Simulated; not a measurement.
How far PBE and r2SCAN part for Ge, uniaxial stress, 3 GPa compression along x

Consider Ge (space group P6_3/mmc, No. 194; a = 4.061 Å, c = 6.691 Å; a cell from a computed database, its experimental status unchecked). Axes: x lies along a and z along c of the hexagonal cell.

(Cell as relaxed with PBE.)

Levels (PAW, earlier PAW set): PBE (420 eV, no SOC); r2SCAN (500 eV, without spin-orbit coupling).

Each level relaxes its own structure.

```
base                      PBE    r2SCAN
-------------------  --------  --------
volume per atom      23.89 Å³  22.80 Å³
lattice parameter a   4.061 Å   3.995 Å
band gap                 zero   0.10 eV
```

It is then changed as follows: uniaxial stress, 3 GPa compression along x, with the cell and atoms free to relax against it.

| quantity | PBE | r2SCAN |
|---|---|---|
| energy relative to the base (free energy F) | +5.5 meV/atom | ? |
| shortest interatomic distance | 2.468 Å | ? |

**Question.** Given the PBE results, estimate those of r2SCAN.

**Answer.** 
- energy relative to the base (free energy F), r2SCAN: +4.2 meV/atom
- shortest interatomic distance, r2SCAN: 2.433 Å

PBE's energy relative to the base lies 1.3 meV/atom above r2SCAN's; PBE's shortest interatomic distance lies 0.035 Å above r2SCAN's (1.4 %). Neither level is exact; r2SCAN is the comparison here, not a measurement.

The mesh was chosen for an insulator and is coarse for the gapless case. Load acts through the strain it causes; cell and atoms are relaxed under it. Beyond what the load breaks, stability against distortions was not tested. This is not the structure that Ge has at room temperature and ambient pressure. A zero or small gap of Ge can be the functional's error rather than a property of the material.
